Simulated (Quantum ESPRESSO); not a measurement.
**Variants of one calculation on Ru (P6_3/mmc, 4 atoms in the cell)**

```
CELL_PARAMETERS angstrom
      2.63854     0.00000     0.00000
     -1.31927     2.28504     0.00000
      0.00000     0.00000     8.48951
ATOMIC_POSITIONS crystal
  Ru 0.00000 0.00000 0.00000
  Ru 0.00000 0.00000 0.50000
  Ru 0.33333 0.66667 0.25000
  Ru 0.66667 0.33333 0.75000
```

Base run A: PBE, SSSP 1.1.2 efficiency (PBE) pseudopotentials run with Quantum ESPRESSO, self-consistent single point.

Its settings: ecutwfc = 60 Ry; occupations = smearing; smearing = marzari-vanderbilt; degauss = 0.0099958 Ry; potentials = {Ru: Ru_ONCV_PBE-1.0.oncvpsp.upf}; K_POINTS = automatic 12 12 3 1 1 1; conv_thr = 1e-11 Ry.

The starting cell was generated: these elements placed on a structure prototype, without a prior relaxation; it need not be a known phase or ordering of this composition. Its lattice was rescaled by a random factor within 2.5 % of one. Spin polarisation is off. In the base run, with a pressure of about 28 GPa the cell is away from its equilibrium volume at this level.

ΔF is the free energy per atom less that of run A. A dash stands where there is no value to compare (another energy zero or no entropy term, no result, no spin, no clean gap, or a mesh too coarse for one). Absolute energies have different zeros for different potentials, functionals, Hubbard and dispersion terms and are not compared across them.

Run A gave: pressure (GPa) 28.32.

All runs use the same 12 12 3 k-mesh, which was not converged. On a dense mesh, tetrahedra and a small smearing give nearly the same energy, so most of run H's energy shift comes from the mesh.

Runs:
- B: degauss: 0.0099958 Ry → 0.0147 Ry
- C: ecutwfc: 60 Ry → 36 Ry
- D: ecutrho: default → 480 Ry
- E: input_dft: default → blyp [BLYP]
- F: conv_thr: 1e-11 Ry → 0.00073 Ry
- G: input_dft: default → vdw-df-cx [vdW-DF-cx]
- H: occupations: smearing → tetrahedra_opt; smearing: marzari-vanderbilt → default; degauss: 0.0099958 Ry → default

**Question.** What does run G change against A?

**Answer.** The pressure goes from 28.32 to 18.00 GPa.

**Question.** What does run C change against A?

**Answer.** The free energy goes up by 5.5 meV/atom and the pressure goes from 28.32 to 28.51 GPa.

**Question.** What does run E change against A?

**Answer.** The pressure goes from 28.32 to 43.59 GPa.

```csv
run,ΔF (meV/atom),pressure (GPa)
A,0.00,28.32
B,0.96,28.31
C,5.5,28.51
D,0.01,28.32
E,–,43.59
F,0.39,28.99
G,–,18.00
H,15.4,28.64
```
